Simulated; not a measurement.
Start of a relaxation of (BP)6/(AlN)6 zinc blende (001) superlattice on BP (AlN held in this type, which need not be the stable form):

```xyz
24
Lattice="3.2162 0.0000 0.0000 0.0000 3.2162 0.0000 0.0000 0.0000 26.5262" Properties=species:S:1:pos:R:3 pbc="T T T"
B      0.0000     0.0000     0.0000
P      1.6081     0.0000     1.1371
B      1.6081     1.6081     2.2742
P      0.0000     1.6081     3.4114
B      0.0000     0.0000     4.5485
P      1.6081     0.0000     5.6856
B      1.6081     1.6081     6.8227
P      0.0000     1.6081     7.9599
B      0.0000     0.0000     9.0970
P      1.6081     0.0000    10.2341
B      1.6081     1.6081    11.3712
P      0.0000     1.6081    12.5084
Al     0.0000     0.0000    13.6136
N      1.6081     0.0000    14.6870
Al     1.6081     1.6081    15.7604
N      0.0000     1.6081    16.8338
Al     0.0000     0.0000    17.9072
N      1.6081     0.0000    18.9806
Al     1.6081     1.6081    20.0540
N      0.0000     1.6081    21.1274
Al     0.0000     0.0000    22.2008
N      1.6081     0.0000    23.2742
Al     1.6081     1.6081    24.3475
N      0.0000     1.6081    25.4210
```

Computed with PBE (plane waves to 420 eV, PAW). No spin–orbit coupling. Its k-point mesh 7×7×1, Fermi–Dirac width 0.01 eV.

Held fixed: cell quantities a, b, angles; free forces relaxed under 0.02 eV/Å.

What does it relax into, and how much energy is released?

The energy falls by 2.621 eV, and the end has space group Pmm2, which the start had and the run cannot lower.

```xyz
24
Lattice="3.2162 0.0000 0.0000 0.0000 3.2162 0.0000 0.0000 0.0000 26.5774" Properties=species:S:1:pos:R:3 pbc="T T T"
B      0.0000     0.0000    -0.1733
P      1.6081     0.0000     0.9583
B      1.6081     1.6081     2.0859
P      0.0000     1.6081     3.2217
B      0.0000     0.0000     4.3585
P      1.6081     0.0000     5.4944
B      1.6081     1.6081     6.6318
P      0.0000     1.6081     7.7676
B      0.0000     0.0000     8.9065
P      1.6081     0.0000    10.0411
B      1.6081     1.6081    11.1847
P      0.0000     1.6081    12.2890
Al     0.0000     0.0000    13.9395
N      1.6081     0.0000    14.9869
Al     1.6081     1.6081    16.0625
N      0.0000     1.6081    17.1050
Al     0.0000     0.0000    18.1805
N      1.6081     0.0000    19.2229
Al     1.6081     1.6081    20.2960
N      0.0000     1.6081    21.3419
Al     0.0000     0.0000    22.4133
N      1.6081     0.0000    23.4600
Al     1.6081     1.6081    24.5237
N      0.0000     1.6081    25.5556
```
